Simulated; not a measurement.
Effort and miss along a sweep of kpoints.mp_grid.grid: CsH (P1, 2 atoms in the cell)

```yaml
crystal:
  lattice:
    - [3.81841, 0.00000, 0.00000]
    - [0.00000, 3.81841, 0.00000]
    - [0.00000, 0.00000, 3.81841]
  atoms:
    - { symbol: Cs, position: [0.01757, 0.00086, 0.99428] }
    - { symbol: H, position: [0.48243, 0.49913, 0.50572] }
```

Level of theory: HSE06, default PAW files made with PBE (plane waves).

Base settings: basis.ecutwfc = 30.9 Ry; kpoints.mp_grid.grid = 5 5 5; hamiltonian.xc = hse06; hamiltonian.pseudopotentials = {kind: paw} (the program's default PAW files); scf.occupations.method = gaussian; scf.occupations.width = 0.0015 Ry.

Misses are taken against the tightest run, 6 6 6, which need not be fully converged itself. The energy is the free energy per atom.

Core times come from one kind of shared machine and are given to one figure; runs under 30 s give none.

The starting cell comes from a database of computed structures (which also holds hypothetical and non-ambient phases and stackings), without a prior relaxation at this level. Its atoms were displaced at random from the sites of space group no. 221. The program's pressure includes its estimate of the finite-basis (Pulay) stress.

The runs (kpoints.mp_grid.grid): 2 2 2 | 3 3 3 | 4 4 4 | 5 5 5 | 6 6 6.

Problem. Which is the coarsest setting among those run that, with all tighter ones, holds the energy within 10 meV/atom of the reference, and what does it save?

Solution. 3 3 3, off by 0.27 meV/atom; it ran in under 30 s, against roughly 200 s for the reference.

Problem. Which is the coarsest setting among those run that, with all tighter ones, holds the energy within 0.5 meV/atom of the reference, and what does it save?

Solution. 5 5 5, off by 0.07 meV/atom; its saving against the reference is no more than about a factor of 2 in time. The coarser 3 3 3 also lies inside, but a setting between leaves the range again, so that is luck.

| kpoints.mp_grid.grid | energy less reference (meV/atom) | pressure less reference (GPa) | largest difference in the force on any atom (eV/Å) | core time / reference (rough) |
|---|---|---|---|---|
| 2 2 2 | 86.81 | 1.52 | 0.089 | – |
| 3 3 3 | 0.27 | 0.08 | 0.001 | – |
| 4 4 4 | 0.54 | 0.01 | 0.001 | 0.4 |
| 5 5 5 | -0.07 | 0.00 | 0.000 | 2 |
| 6 6 6 | 0.00 | 0.00 | 0.000 | 1 |

Keys are those of the program.
